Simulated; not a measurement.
fcc Al (1 1 0) on alpha cristobalite (1 0 0) (film strained to the substrate, faces as cut)

A periodic stack without vacuum, fcc Al (1 1 0) on alpha cristobalite (1 0 0) (film strained to the substrate, faces as cut): substrate slab Si12O22, film Al24, surface cells [[0, 1], [-1, 0]] and [[-1, 2], [-1, -1]], film strained by +1.4 and +2.7 %, faces OSi/OSi and Al/Al as cut (like faces can put a slab off its formula).

The start was prepared with a machine-learned potential, and the result is one local minimum, with the in-plane cell held and forces under 0.04 eV/Å; the film can end far from its bulk form.

The numbers are results of PBE (plane waves to 420 eV, PAW), not measurements. Scalar-relativistic, without spin–orbit coupling; the runs are not spin-polarised; PBE gaps are too small against experiment. Its k-point mesh 4×5×1, Fermi–Dirac width 0.05 eV.

```
Item                                                                                       Result
--------------------------------------------------------------------------------  ---------------
interface area                                                                            36.1 Å²
period                                                                                    26.92 Å
gaps between the outermost planes at the two interfaces                           2.35 and 2.37 Å
Al–Si contacts across the interfaces within 1.22 times the sum of covalent radii   4, mean 2.49 Å
```

```xyz
58
Lattice="7.0953 -0.0036 0.2333 -0.0028 5.0802 0.1770 2.6685 -0.7483 27.0120" Properties=species:S:1:pos:R:3 pbc="T T T"
Si     5.6568     4.6721     4.1981
Si     2.2266     1.7298     1.4494
Si     3.9631     2.1280     3.9176
Si     7.6332     4.1853     1.7888
O      6.3595     4.5839     2.7300
O      4.3706     3.6738     4.2100
O      3.5908     1.9513     2.3350
O      5.1996     1.1317     4.2734
O      1.7686     5.2463     1.8485
O      6.6410     4.2564     5.4058
O      1.0347     2.6979     2.0578
O      2.6805     1.7538     4.8312
Si     5.5296     4.5276     9.2267
Si     2.0754     1.4208     6.2996
Si     3.8561     1.9906     8.8948
Si     7.4786     3.9488     6.7535
O      6.6679     4.2284     8.1222
O      4.2447     3.5708     8.9360
O      3.1447     1.7148     7.4716
O      5.1652     1.0283     8.9647
O      1.6916     4.9208     6.5276
O      6.0368     4.2129    10.7352
O      0.7767     2.3740     6.5224
O      2.9285     1.6529    10.1750
Si     5.3678     4.3031    14.0758
Si     1.8533     1.2831    11.3193
Si     3.6909     1.6843    13.8490
Si     7.2449     3.8021    11.7291
O      6.7462     3.8950    13.2853
O      4.1694     3.2475    13.6684
O      2.4313     1.4700    12.8307
O      4.9291     0.7135    13.3471
O      1.4161    -0.2698    11.1064
O      7.6673     2.2695    11.3953
Al     3.1587     3.6680    17.6471
Al     5.5336     1.8207    17.6680
Al     7.9117     0.2048    17.6850
Al     3.1521     1.1943    16.2492
Al     5.6414     4.3918    16.5285
Al     7.9369     2.7786    16.6431
Al     7.8027     0.0901    20.5287
Al     3.0729     3.4902    20.4856
Al     5.4247     1.7808    20.4974
Al     7.8427     2.6775    19.3356
Al     3.1106     1.0177    19.0626
Al     5.4783     4.3556    19.2808
Al     5.3346     1.6588    23.3045
Al     7.7058    -0.0083    23.2824
Al     2.9625     3.3992    23.3032
Al     5.3734    -0.8177    21.9089
Al     7.7455     2.5752    22.0899
Al     3.0223     0.8927    21.8810
Al     2.7865     3.3794    26.1077
Al     5.2901     1.5079    26.0685
Al     7.6033    -0.0927    25.9735
Al     2.9071     0.8605    24.7247
Al     5.2782    -0.9836    24.7328
Al     7.6469     2.4830    24.9328
```
